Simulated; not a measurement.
Consider Li in the bcc (W type) structure (space group Im-3m, No. 229; a = 3.434 Å; relaxed with 0.1 eV smearing). Axes: x, y, z lie along the cube axes.

All numbers come from PBEsol, scalar-relativistic without spin-orbit coupling.

Base values:

* **Pressure**: 0.0 GPa

It is then changed as follows: tensile biaxial strain of 1.00 % in the plane normal to [001], as in epitaxy on a mismatched substrate; the out-of-plane cell vector and the atoms relax.

**Question.** Predict the new energy relative to the base.

**Answer.** The energy is nearly the same.

**Question.** What happens to the pressure?

**Answer.** The pressure (mean of the normal stresses, compression positive) falls slightly, to −0.03 GPa: the plane is under tension, while the stress along the normal is relaxed to about zero.

**Question.** What happens to the ratio −ε⊥/ε∥?

**Answer.** The ratio −ε⊥/ε∥ amounts to 1.70.

No phonon test of stability was made.
